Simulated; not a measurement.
Base system: RbCl in the rock salt structure (space group Fm-3m, No. 225; a = 6.698 Å). Axes: x, y, z lie along the cube axes.

(Cell as relaxed with PBE.)

Levels (PAW): PBE (420 eV, no SOC); r2SCAN (500 eV, no spin-orbit coupling).

Each level relaxes its own structure.

```tsv
base	PBE	r2SCAN
volume per atom	37.56 Å³	36.16 Å³
lattice parameter a	6.698 Å	6.614 Å
band gap	4.84 eV	5.55 eV
```

One thing is altered: biaxial strain −2.39 %, plane normal [111], relaxed out of plane (Cartesian); in-plane vectors clamped, the third vector and the atoms free.

| quantity | PBE | r2SCAN |
|---|---|---|
| shift of the gap caused by the change | +0.04 eV | +0.03 eV |
| valence-band top at Γ (three highest levels, from the VBM) | 0.00, 0.00, -0.06 eV | 0.00, 0.00, -0.07 eV |
| out-of-plane strain | +2.40 % | +2.74 % |
| valley order (the lowest conduction-band minima on the path, energy above the VBM, named in the base's zone) | Γ 4.88 eV; X along [010] 6.19 eV | Γ 5.58 eV; X along [010] 6.62 eV |

PBE's out-of-plane strain lies 0.34 % below r2SCAN's; both order the valleys alike. Neither level is exact; r2SCAN is the comparison here, not a measurement.

Stability against distortions was not tested.
